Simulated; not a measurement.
**KBr with two functionals, strain tensor (xx, yy, zz, yz, xz, xy) = (+1.72, +1.76, −0.03, −1.67, −1.29, −1.61) %**

Base system: KBr in the rock salt structure (space group Fm-3m, No. 225; a = 6.705 Å). Axes: x, y, z lie along the cube axes.

(Cell as relaxed with PBE.)

Levels (PAW): PBE (420 eV, scalar-relativistic without spin-orbit coupling); r2SCAN (500 eV, spin-orbit coupling left out).

Each level relaxes its own structure.

```csv
base,PBE,r2SCAN
volume per atom,37.68 Å³,36.07 Å³
lattice parameter a,6.705 Å,6.608 Å
band gap,4.31 eV,5.07 eV
```

It is then changed as follows: the symmetric strain tensor [0.0172 -0.0161 -0.0128; -0.0161 0.0176 -0.0166; -0.0128 -0.0166 -0.0003], atoms relaxed at fixed cell.

```json
[
 {"quantity": "valence-band top at Γ (three highest levels, from the VBM)", "PBE": "0.00, -0.08, -0.09 eV", "r2SCAN": "___"},
 {"quantity": "shift of the gap caused by the change", "PBE": "-0.15 eV", "r2SCAN": "___"},
 {"quantity": "band gap", "PBE": "4.16 eV", "r2SCAN": "___"},
 {"quantity": "pressure (mean of the normal stresses, compression positive)", "PBE": "-0.41 GPa", "r2SCAN": "___"},
 {"quantity": "energy relative to the base (free energy F)", "PBE": "+3.9 meV/atom", "r2SCAN": "___"}
]
```

Question: Given the PBE results, estimate those of r2SCAN.

Answer: 
- valence-band top at Γ (three highest levels, from the VBM), r2SCAN: 0.00, -0.09, -0.10 eV
- shift of the gap caused by the change, r2SCAN: -0.17 eV
- band gap, r2SCAN: 4.90 eV
- pressure (mean of the normal stresses, compression positive), r2SCAN: -0.48 GPa
- energy relative to the base (free energy F), r2SCAN: +4.3 meV/atom

PBE's band gap lies 0.74 eV below r2SCAN's; PBE's pressure lies 0.07 GPa above r2SCAN's; PBE's energy relative to the base lies 0.3 meV/atom below r2SCAN's. Neither level is exact; r2SCAN is the comparison here, not a measurement.

Whether these cells are dynamically stable was not tested.
